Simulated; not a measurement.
Take RuSi (space group P2_13, No. 198; a = 4.7359 Å) as the base.

(Cell as relaxed with PBE.)

Levels (PAW): PBE (420 eV, no spin-orbit coupling); r2SCAN (500 eV, no spin-orbit coupling).

Each level relaxes its own structure. Gaps and band-edge positions are read on a Γ-centred 10×10×10 k-mesh; the true extrema can lie between its points, which would make the gaps slightly smaller.

```json
[
 {"quantity": "volume per atom", "PBE": "13.28 Å³", "r2SCAN": "[?]"},
 {"quantity": "lattice parameter a", "PBE": "4.736 Å", "r2SCAN": "[?]"},
 {"quantity": "band gap", "PBE": "0.23 eV", "r2SCAN": "[?]"},
 {"quantity": "gap character", "PBE": "indirect, Γ–X (40 % along) → k = (0, 0.200, 0.300) in the run's primitive reciprocal basis", "r2SCAN": "[?]"}
]
```

Question: Predict the r2SCAN column.

Answer: 
- volume per atom, r2SCAN: 13.02 Å³
- lattice parameter a, r2SCAN: 4.705 Å
- band gap, r2SCAN: 0.31 eV
- gap character, r2SCAN: indirect, Γ–X (40 % along) → k = (0, 0.200, 0.300) in the run's primitive reciprocal basis

PBE's volume per atom lies 0.26 Å³ above r2SCAN's (2.0 %); PBE's lattice parameter a lies 0.031 Å above r2SCAN's (0.7 %); PBE's band gap lies 0.08 eV below r2SCAN's; they agree on the gap character. Neither level is exact; r2SCAN is the comparison here, not a measurement.

No phonon test of stability was made. The zero or small gap of RuSi can change with the level of theory.
